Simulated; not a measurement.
## Thickness series in HfS2

The parent structure is HfS₂ in the CdI2 type structure (space group P-3m1, No. 164; a = 3.630 Å, c = 5.879 Å; layered, stacked along the Cartesian z axis).

Free-standing slabs (3 atom(s) a layer) normal to the stacking axis with 15 Å of vacuum; in-plane cell relaxed.

Method: r2SCAN+rVV10, PAW, 500 eV (spin-orbit coupling left out).

Notes on the quantities. excess energy per area of both faces: slab less bulk energy over the cell's area: twice a surface energy; band gap: an upper bound: an edge found on the path is not a true extremum; the base alone.

```tsv
case	excess energy per area of both faces	band gap	thickness between the outermost nuclei	in-plane lattice parameter a
base	–	1.33 eV	–	3.630 Å
1 layer	0.29 J/m²	1.64 eV	2.87 Å	(withheld)
2 layers	(withheld)	1.56 eV	8.78 Å	3.632 Å
3 layers	0.31 J/m²	1.53 eV	(withheld)	3.631 Å
4 layers	0.31 J/m²	1.50 eV	20.53 Å	3.632 Å
```

Problem. What belongs in the blanks?

Solution. 
- 1 layer, in-plane lattice parameter a: 3.635 Å
- 2 layers, excess energy per area of both faces: 0.30 J/m²
- 3 layers, thickness between the outermost nuclei: 14.65 Å

Slab and bulk use different k-meshes, which limits the precision of the excess energy. Spin-orbit coupling, missing from the scalar runs, can matter with Hf. No phonon test of stability was made.
